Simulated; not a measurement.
**Point defect Se on the Cd site in zinc-blende CdSe**

Calculation: PBE, PAW (plane waves to 420 eV). A supercell of 64 sites (2×2×2 repeats of a cell of 8 atoms) was used; the energies come from a 2×2×2 shifted sampling of its zone. Site at the start: the Cd site. Charged cells carry a point-charge image correction with potential alignment at far atoms. Dielectric constants: PBE linear response of the host. Host gap at this level: 0.49 eV. These values are not converged in cell size to better than tenths of an eV. Levels are measured in PBE's own, too narrow, gap. Spin–orbit coupling is left out. Each state is the lowest found from its start.

Formation energies E_f are given with the Fermi level at the valence-band maximum. Chemical conditions: Cd-rich (Δμ(Cd) = 0.00 eV, Δμ(Se) = -1.27 eV; only phases computed here count, gases as isolated molecules at 0 K); Se-rich (Δμ(Cd) = -1.27 eV, Δμ(Se) = 0.00 eV; only phases computed here count, gases as isolated molecules at 0 K). Reference phases: Cd: hcp Cd, Se: trigonal Se.

Charges with a result: +2, +1, 0. Others weren't obtained, and one of them could lie lower, also by skipping a charge.

| charge | moment (μB) | largest move off a lattice site (Å) | image correction with alignment (eV) | E_f, Cd-rich (eV) | E_f, Se-rich (eV) |
|---|---|---|---|---|---|
| +2† | not spin-polarised | 0.10 | 0.42 | – | – |
| +1 | 1.0 | 0.52 | 0.08 | 3.60 | 1.07 |
| 0 | not spin-polarised | 0.91 | 0.00 | 3.84 | 1.31 |

† Not settled in this cell, so no level is given: charge +2: level within 0.1 eV of a band edge or past it.

No usable result was obtained for charge −1.

Transition levels above the valence-band maximum: ε(+1/0) = 0.24 eV. With a charge missing or unsettled, these needn't be thermodynamic levels.

Flagged in the runs: a strain field that reaches the edge of the cell.
